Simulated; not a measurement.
Input and output of a self-consistent single point for a (001) slab of VSe2 (cut from a parent of space group no. 164; 6 atoms in the cell) (unnamed code).

Method: LDA (PW92), default PAW files made with PBE (plane waves; the unnamed code).

```yaml
crystal:
  lattice:
    - [3.40918, 0.00000, 0.00000]
    - [-1.70459, 2.95243, 0.00000]
    - [0.00000, 0.00000, 23.36660]
  atoms:
    - { symbol: V, position: [0.00000, 0.00000, 0.36481], spin: 2.0 }
    - { symbol: Se, position: [0.66667, 0.33333, 0.29957] }
    - { symbol: Se, position: [0.33333, 0.66667, 0.43005] }
    - { symbol: V, position: [0.00000, 0.00000, 0.63519], spin: 2.0 }
    - { symbol: Se, position: [0.66667, 0.33333, 0.56995] }
    - { symbol: Se, position: [0.33333, 0.66667, 0.70043] }
```
(The spins are starting values, not results.)

Reference input (self-consistent single point, DFT, LDA (PW92), plane waves, default PAW files made with PBE): basis.ecutwfc = 420 eV; kpoints.mp_grid.grid = 6 6 1; hamiltonian.xc = lda; hamiltonian.pseudopotentials = {kind: paw} (the program's default PAW files); magnetization.spin_polarized = true; scf.occupations.method = gaussian; scf.occupations.width = 0.1 eV. This run's input differs from it in these lines:

Unnamed-code input:
```diff
@@ -14,3 +14,3 @@
 basis:
-  ecutwfc: 420.0 eV
+  ecutwfc: 355.0 eV
 kpoints:
```

Output, abridged:

```
SCF iter   1: F=—  HF=-27259.737429 eV  |F-HF|=—  |Δ(HF+E_count)|=         —  Δρ=4.90e-2 (↑4.90e-2 ↓2.37e-2)  dr2=3.47e0  dr2_m=2.47e0  M=1.206 μB ∫|m|=1.430 μB  β_m=0.30  ethr=3.10e-3  ⟨swp⟩=8.2  Hψ=3177  notcnv=0
Mixer restart at iter 1: flushing history
all-band conjugate gradients solve this SCF's bands
preconditioner: auto → LDOS
spin=Collinear: LDOS preconditioning applied to the charge; magnetization (m = ρ↑ − ρ↓) channel mixes plain (no charge-response kernel on spin).
   [... lines left out ...]
iter 12 did not close the SCF: its close was put off for the exchange–correlation potential of the local minority spin (scf_convergence_deferred on its …
SCF iter  12: F=-27257.810848 eV  HF=-27257.810848 eV  |F-HF|=4.90e-9  |Δ(HF+E_count)|=   1.70e-9  Δρ=6.68e-7 (↑6.68e-7 ↓5.14e-7)  dr2=6.51e-9  dr2_m=1.72e-11  M=1.150 μB ∫|m|=1.468 μB  β_m=0.94  ethr=3.89e-11  ⟨swp⟩=11.4  Hψ=3351  notcnv=0
SCF iter  13: F=-27257.810848 eV  HF=-27257.810848 eV  |F-HF|=2.69e-10  |Δ(HF+E_count)|=   1.05e-9  Δρ=2.01e-7 (↑2.01e-7 ↓1.38e-7)  dr2=3.65e-10  dr2_m=3.36e-12  M=1.150 μB ∫|m|=1.468 μB  ethr=7.23e-12  ⟨swp⟩=1.7  Hψ=2082  notcnv=0
SCF 1 converged in 13 iterations: F = -27257.810848 eV  dr2 = 3.65e-10
Magnetization: 1.1499 μB (45.5749 up, 44.4251 down)
Absolute magnetization: 1.4619 μB (∫|ρ↑−ρ↓|, with the PAW one-centre terms)
Spin contamination: 0.0251 ħ² per cell (⟨S²⟩ above its minimum at these occupations)
Per-site moments (μB) at R_I (Å): [(0.5492960531357638, 1.0269218790811814), (-0.02607713684679428, 1.0269218790811814), (-0.02722479328999251, 1.0269454862582073), (0.5492960531357635, 1.026921879081181), (-0.027224793289992118, [...]
Free energy (F): -27257.810848 eV
Internal energy: -27257.793205 eV  (E = F + TS)
E sigma→0 (E₀):  -27257.802026 eV
Entropy (-TS):   -0.017643 eV (-2.940 meV/atom)
Fermi energy:    2.699078 eV
--- Forces (eV/Å), atoms counted from 1 ---
  atom   1  V      0.00000000    -0.00000000     0.07665863
   [... lines left out ...]
  atom   6  Se     0.00000000     0.00000000    -0.25130333
--- Stress (GPa, compression-positive) ---
       -4.426268       0.000000      -0.000000
        0.000000      -4.426268       0.000000
       -0.000000       0.000000      -1.529518
  P = ⅓ Tr σ = -3.4607 GPa (-34.607 kbar)
  The stress holds the Pulay correction. Without it, at fixed plane waves, as pw.x and ABINIT print it: P = -3.7939 GPa
```

The run converged in 13 iterations. 

The starting cell comes from a database of computed structures (which also holds hypothetical and non-ambient phases and stackings), without a prior relaxation at this level. The slab is cut from that crystal, and its faces are unrelaxed. Its lattice was rescaled by up to half a per cent. The magnetic order is the one reached from the typed start; others were not searched systematically. The cutoff lies below the one recommended for these files.

These are the values that this program gave, and no reference: magnetic slabs can end in a higher state.
